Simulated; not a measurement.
Starting geometry of a relaxation of a model of amorphous hafnium silicate (Hf6Si14O40), as a machine-learned potential (CHGNet) left it. It is a model cell: composition and starting density were chosen by hand, and all elements were melted together.

```
CELL_PARAMETERS angstrom
      9.38263     0.00000     0.00000
      0.00000     9.38263     0.00000
      0.00000     0.00000     9.38263
ATOMIC_POSITIONS crystal
  Hf 0.37157 0.80817 0.63364
  Hf 0.62467 0.26944 0.15678
  Hf 0.68426 0.57221 0.76129
  Hf 0.47544 0.60372 0.10030
  Hf 0.03480 0.69015 0.83235
  Hf 0.34038 0.94129 0.20221
  Si 0.27274 0.26614 0.58771
  Si 0.92405 0.34382 0.92941
  Si 0.81132 0.97302 0.49215
  Si 0.16294 0.56855 0.47108
  Si 0.97236 0.92447 0.08048
  Si 0.47747 0.02488 0.89332
  Si 0.44582 0.34423 0.85145
  Si 0.66868 0.83281 0.05262
  Si 0.89511 0.24031 0.38076
  Si 0.09127 0.21241 0.14930
  Si 0.49574 0.07465 0.43457
  Si 0.86164 0.67511 0.55900
  Si 0.13033 0.68163 0.17907
  Si 0.98136 0.16329 0.65658
  O  0.74873 0.30011 0.31701
  O  0.07083 0.62454 0.03231
  O  0.95633 0.21666 0.81561
  O  0.23834 0.12852 0.18085
  O  0.90869 0.27992 0.54866
  O  0.21171 0.40799 0.50989
  O  0.38612 0.93730 0.43085
  O  0.14789 0.14478 0.60292
  O  0.08771 0.58385 0.31336
  O  0.74420 0.55147 0.55472
  O  0.51548 0.09958 0.25910
  O  0.88608 0.06469 0.36659
  O  0.83287 0.80596 0.44942
  O  0.00661 0.87991 0.92017
  O  0.63664 0.96183 0.93957
  O  0.02857 0.61791 0.57630
  O  0.54476 0.81431 0.17489
  O  0.48664 0.19800 0.94958
  O  0.21918 0.74706 0.75867
  O  0.07063 0.33675 0.02851
  O  0.97207 0.09361 0.09987
  O  0.89785 0.49578 0.84635
  O  0.30356 0.70647 0.17690
  O  0.58929 0.38480 0.76738
  O  0.84387 0.73551 0.72524
  O  0.52765 0.44425 0.21322
  O  0.82144 0.85284 0.12905
  O  0.29445 0.67562 0.48277
  O  0.31243 0.30442 0.75161
  O  0.89809 0.01131 0.63795
  O  0.77678 0.31195 0.01829
  O  0.43526 0.99913 0.73015
  O  0.09548 0.85793 0.19539
  O  0.64510 0.02498 0.50723
  O  0.65278 0.67072 0.97821
  O  0.03851 0.28649 0.29749
  O  0.52642 0.69767 0.70669
  O  0.39833 0.47675 0.95237
  O  0.41489 0.21244 0.50212
  O  0.36341 0.94536 0.99582
```

The numbers are results of PBE, scalar-relativistic without spin-orbit coupling (plane waves to 420 eV, PAW), not measurements. Sampling: the zone centre alone; Fermi-Dirac width 0.02 eV; no spin polarisation. The cell may change its shape at fixed volume.

Bonds are counted up to Hf-Hf 3.34 Å, Hf-Si 2.89 Å, Hf-O 2.72 Å, Si-Si 2.60 Å, Si-O 1.90 Å, O-O 1.58 Å. Two cations that share two anions don't count as bonded, nor two that share one unless they lie closer than Hf-Hf 3.25 Å, Hf-Si 2.81 Å, Si-Si 2.38 Å.

Q: What does the relaxation do?

A: The energy falls by 7 meV/atom in 10 steps, and the largest force component goes from 0.32 to 0.018 eV/Å. The run converged. Stress components of up to 3.0 GPa stay. Mean coordination at one set of cut-offs (metal atoms count anions alone where O, N, F or Cl are present): Hf 5.67 to 5.67, Si 4.00 to 4.00, O 2.25 to 2.25.

Q: Which 6 atoms move most, and how (Å, apart from the cell's own change and a common shift)?

A: 
| atom | dx | dy | dz |
|---|---|---|---|
| O56 | -0.27 | 0.13 | -0.01 |
| O21 | -0.21 | -0.16 | 0.10 |
| O58 | 0.04 | 0.18 | -0.17 |
| O24 | -0.13 | 0.03 | 0.21 |
| O26 | 0.05 | -0.09 | -0.22 |
| O49 | -0.01 | 0.21 | -0.12 |
